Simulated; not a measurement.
Here is the system:

```
CELL_PARAMETERS angstrom
      1.55788     0.89944     5.78553
     -1.55788     0.89944     5.78553
      0.00000    -1.79888     5.78553
ATOMIC_POSITIONS crystal
  Mo 0.99973 0.99973 0.99973
  S  0.42298 0.42298 0.42298
  S  0.24330 0.24330 0.24330
```

These are r2SCAN, rigid bands (plane waves, PAW, scalar-relativistic) values and carry that method's errors. Condition of this run: functional r2SCAN on the same cell. How the cell was made: cell and atoms relaxed with PBEsol+d3bj.

Question: Predict the electron conductivity mass (n e² τ/σ) at 300 K, by direction if it differs.

Answer: 0.68 (x), 0.68 (y), 0.45 (z) mₑ.

Question: And the band gap?

Answer: 0.65 eV at this level; semilocal functionals usually fall short of the measured gap.

Rigid bands, one relaxation time for all states, no polarons. Spin-orbit coupling is left out. Geometry: cell and atoms relaxed with PBEsol+D3(BJ).

MoS2 (R3m) is not the form stable at room temperature and pressure; it is a metastable, high-pressure, high- or low-temperature or hypothetical form. PBEsol with a dispersion correction tends to overbind, so the cell can be several per cent short, in bad cases over ten, which usually narrows a gap: MoS2 (R3m).
